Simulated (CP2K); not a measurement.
A relaxation of the atoms of CaZrN₂ (R-3m, lowered to R3m in the start by moving the Ca atom; 4 atoms in the cell) with CP2K.

Level of theory: LDA (Pade form), GPW, DZVP-MOLOPT-SR-GTH basis, GTH-PADE potentials (GTH_POTENTIALS) (CP2K).

The change in words: one atom moved by 0.15 angstrom; EPS_SCF: 1e-06 → 1e-07; EXTRAPOLATION: default → USE_GUESS; MAX_FORCE: default → 0.0039; RMS_FORCE: default → 0.0026. Reference geometry:
```
CELL_PARAMETERS angstrom
      5.89459     0.00000     0.00000
      4.97220     3.16598     0.00000
      4.97220     1.44862     2.81512
ATOMIC_POSITIONS crystal
  Ca 0.00000 0.00000 0.00000
  Zr 0.50000 0.50000 0.50000
  N  0.23812 0.23812 0.23812
  N  0.76188 0.76188 0.76188
```

Reference input (self-consistent single point, DFT LDA (Pade form), GPW, DZVP-MOLOPT-SR-GTH basis, GTH-PADE potentials (GTH_POTENTIALS)): CUTOFF = 500 Ry; REL_CUTOFF = 50 Ry; SMEAR/METHOD = FERMI_DIRAC; ELECTRONIC_TEMPERATURE = 232.09 K; KPOINTS/SCHEME = MONKHORST-PACK 4 4 4; GAMMA_CENTERED = T; XC_FUNCTIONAL = PADE; Ca/BASIS_SET = DZVP-MOLOPT-SR-GTH-q10; Ca/POTENTIAL = GTH-PADE-q10; Zr/BASIS_SET = DZVP-MOLOPT-SR-GTH-q12; Zr/POTENTIAL = GTH-PADE-q12; N/BASIS_SET = DZVP-MOLOPT-SR-GTH-q5. This run's input differs from it in these lines:

```diff
@@ -2,3 +2,3 @@
   PROJECT calc
-  RUN_TYPE ENERGY_FORCE
+  RUN_TYPE GEO_OPT
   PRINT_LEVEL MEDIUM
@@ -14,2 +14,3 @@
       EPS_DEFAULT 1E-11
+      EXTRAPOLATION USE_GUESS
     &END QS
@@ -22,3 +23,3 @@
       SCF_GUESS ATOMIC
-      EPS_SCF 1E-6
+      EPS_SCF 1E-7
       MAX_SCF 100
@@ -70,3 +71,3 @@
     &COORD
-      Ca       0.00000000     0.00000000     0.00000000
+      Ca       0.14196486     0.04136069     0.02523194
       Zr       7.91949450     2.30730150     1.40756100
@@ -95,2 +96,18 @@
 &END FORCE_EVAL
+&MOTION
+  &GEO_OPT
+    OPTIMIZER BFGS
+    MAX_ITER 60
+    MAX_FORCE 0.0039
+    RMS_FORCE 0.0026
+  &END GEO_OPT
+  &PRINT
+    &CELL ON
+    &END CELL
+    &RESTART OFF
+    &END RESTART
+    &RESTART_HISTORY OFF
+    &END RESTART_HISTORY
+  &END PRINT
+&END MOTION
```

The program printed (abridged):

```
 SCF WAVEFUNCTION OPTIMIZATION

  Step     Update method      Time    Convergence         Total energy    Change
     1 NoMix/Diag. 0.20E+00      -     2.28587445      -104.8612790173 -1.05E+02
     2 Broy./Diag. 0.20E+00      -     0.17677381      -102.4541382337  2.41E+00
     3 Broy./Diag. 0.20E+00      -     0.21330563      -103.6424492909 -1.19E+00
     4 Broy./Diag. 0.20E+00      -     0.05193229      -104.3183622657 -6.76E-01
     5 Broy./Diag. 0.20E+00      -     0.03658510      -103.9693127993  3.49E-01
     6 Broy./Diag. 0.20E+00      -     0.00764247      -104.0365256056 -6.72E-02
   [... 9 lines left out ...]
    16 Broy./Diag. 0.20E+00      -     0.00000151      -104.0666996033 -1.36E-05
    17 Broy./Diag. 0.20E+00      -     0.00000031      -104.0667012139 -1.61E-06
    18 Broy./Diag. 0.20E+00      -     0.00000045      -104.0666985542  2.66E-06
    19 Broy./Diag. 0.20E+00      -     0.00000004      -104.0666980147  5.40E-07
  *** SCF run converged in    19 steps ***

  Overlap energy of the core charge distribution:               0.00000000000116
  Self energy of the core charge distribution:               -207.53611878614927
  Core Hamiltonian energy:                                     50.22901292835361
  Hartree energy:                                              69.28362112990618
  Exchange-correlation energy:                                -16.04321302192345
  Electronic entropic energy:                                  -0.00000026489086
  Fermi energy:                                                 0.35988026092668

  Total energy:                                              -104.06669801470312
  Total energy (extrapolated to T->0):                       -104.06669788225770

                     Mulliken Population Analysis

   [... lines left out ...]
  Fermi energy:                                                 0.37044588222683
  Total energy:                                              -104.05274773256087
  Fermi energy:                                                 0.36032020239418
  Total energy:                                              -104.07148940684948
 ***                    GEOMETRY OPTIMIZATION COMPLETED                      ***
  Fermi energy:                                                 0.36032020239418
  Total energy:                                              -104.07148940684948
   [... lines left out ...]
       2     Zr       2         11.138095                              0.861905
       3     N        3          5.615968                             -0.615968
       4     N        3          5.615826                             -0.615826
 # Total charge                             32.000000                  0.000000

 ENERGY| Total FORCE_EVAL ( QS ) energy [hartree]           -104.071489406849480
```

The run converged. 

Summary of the result:
Free energy E − TS: -2831.9295 eV
Top of the valence band (on the code's own zero): 9.67 eV
Gap on the k-point mesh: 0.28 eV
Pressure: -5.34 GPa
Largest force (vector length): 0.001 eV/Å
Relaxation steps: 8

The starting cell comes from a database of computed structures (which also holds hypothetical and non-ambient phases and stackings), without a prior relaxation at this level. Its lattice was rescaled by up to half a per cent. For this run, on top of that: one atom moved by 0.15 angstrom. Values carry the incompleteness of an atom-centred basis.

Cost on one core of a shared machine: roughly 30 min.
